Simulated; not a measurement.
A structure of rock-salt TiN (1 1 0) on rock-salt MgO (1 1 0) (film strained to the substrate, started from cuts of the bulks and a machine-learned relaxation; slabs Mg10O10 and N6Ti6, which can lie off the formulas) off equilibrium:

```
CELL_PARAMETERS angstrom
      3.00777     0.00000     0.00037
      3.00777     4.25362    -0.07675
      1.76014     0.58077    24.54821
ATOMIC_POSITIONS crystal
  Mg 0.31359 0.88316 0.08932
  Mg 0.35179 0.38105 0.02684
  Mg 0.24013 0.88688 0.21217
  Mg 0.27667 0.38513 0.15051
  Mg 0.16912 0.88724 0.33563
  Mg 0.20411 0.38795 0.27401
  Mg 0.10146 0.87943 0.45852
  Mg 0.13454 0.38438 0.39771
  Mg 0.02101 0.86795 0.57962
  Mg 0.06704 0.37321 0.52118
  O  0.85069 0.88070 0.02968
  O  0.81298 0.38316 0.09040
  O  0.77622 0.88514 0.15131
  O  0.74002 0.38678 0.21276
  O  0.70423 0.88777 0.27430
  O  0.66927 0.38698 0.33603
  O  0.63493 0.88410 0.39765
  O  0.60122 0.37924 0.45883
  O  0.56467 0.87306 0.52031
  O  0.53728 0.36811 0.57889
  N  0.10315 0.86249 0.66069
  N  0.05976 0.36087 0.71805
  N  0.01914 0.86289 0.78112
  N  0.97586 0.36792 0.84164
  N  0.93310 0.87361 0.90339
  N  0.89240 0.37790 0.96365
  Ti 0.55812 0.86055 0.71925
  Ti 0.58901 0.36245 0.66315
  Ti 0.47618 0.86788 0.84102
  Ti 0.51807 0.36251 0.78112
  Ti 0.39482 0.87831 0.95873
  Ti 0.43269 0.37363 0.90271
```

All values below come from PBE (plane waves to 420 eV, PAW). Spin–orbit coupling is left out; the runs are not spin-polarised. Its k-point mesh 13×7×1, Fermi–Dirac width 0.05 eV.

**Question.** What forces act on the atoms (eV/Å, in the order given), and what is the pressure?

**Answer.** 
| atom | Fx | Fy | Fz |
|---|---|---|---|
| Mg1 | 0.002 | 0.005 | 0.254 |
| Mg2 | 0.007 | 0.002 | 0.464 |
| Mg3 | -0.001 | -0.008 | 0.104 |
| Mg4 | 0.001 | 0.000 | 0.189 |
| Mg5 | -0.007 | -0.036 | -0.068 |
| Mg6 | -0.004 | -0.029 | -0.006 |
| Mg7 | -0.015 | -0.020 | -0.186 |
| Mg8 | -0.009 | -0.040 | -0.174 |
| Mg9 | 0.023 | 0.019 | -0.409 |
| Mg10 | -0.032 | 0.000 | -0.112 |
| O11 | 0.009 | -0.024 | -0.702 |
| O12 | 0.006 | -0.014 | -0.329 |
| O13 | 0.005 | -0.009 | -0.121 |
| O14 | -0.001 | -0.010 | -0.028 |
| O15 | -0.007 | -0.028 | 0.025 |
| O16 | -0.013 | -0.032 | 0.041 |
| O17 | -0.014 | -0.031 | 0.077 |
| O18 | -0.014 | -0.015 | 0.119 |
| O19 | -0.029 | 0.018 | 0.398 |
| O20 | -0.035 | 0.024 | 0.280 |
| N21 | -0.038 | 0.029 | -0.068 |
| N22 | 0.067 | 0.034 | 0.260 |
| N23 | -0.012 | 0.025 | -0.164 |
| N24 | 0.025 | 0.009 | -0.061 |
| N25 | -0.016 | 0.001 | -0.356 |
| N26 | 0.005 | -0.043 | 0.057 |
| Ti27 | 0.064 | 0.084 | -0.213 |
| Ti28 | -0.089 | 0.039 | -0.030 |
| Ti29 | 0.010 | -0.002 | 0.922 |
| Ti30 | 0.059 | 0.114 | -0.612 |
| Ti31 | 0.035 | -0.057 | 0.363 |
| Ti32 | 0.021 | -0.004 | 0.085 |

Pressure: -0.20 GPa.
